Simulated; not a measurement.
# Thickness series in FeO

Take FeO in the rock salt structure (space group Fm-3m, No. 225; a = 4.309 Å; ferromagnetic) as the base. Axes: x, y, z lie along the cube axes.

Free-standing slabs (2 atom(s) a layer) normal to the z axis with 15 Å of vacuum; in-plane cell held at bulk.

Level of theory: PBE (PAW; 420 eV plane waves; no spin-orbit coupling).

Notes on the quantities. layer's space group: with vacuum.

```
variant   layer's space group  shortest interatomic distance  largest site moment
--------  -------------------  -----------------------------  -------------------
base                        –                        2.154 Å              3.45 μB
1 layer      P4/mmm (No. 123)                        2.154 Å              3.31 μB
2 layers     P4/nmm (No. 129)                              …                    …
3 layers     P4/mmm (No. 123)                        2.068 Å              3.41 μB
```

**Question.** What belongs in the blanks?

**Answer.** 
- 2 layers, shortest interatomic distance: 2.100 Å
- 2 layers, largest site moment: 3.37 μB

Whether these cells are dynamically stable was not tested. No Hubbard U is applied and the magnetic state is the run's own (FeO ferromagnetic); small cells can't hold the antiferromagnetic order that many such compounds have, so gaps and moments can be off. In its common phase, real FeO is an antiferromagnetic insulator at low temperature.
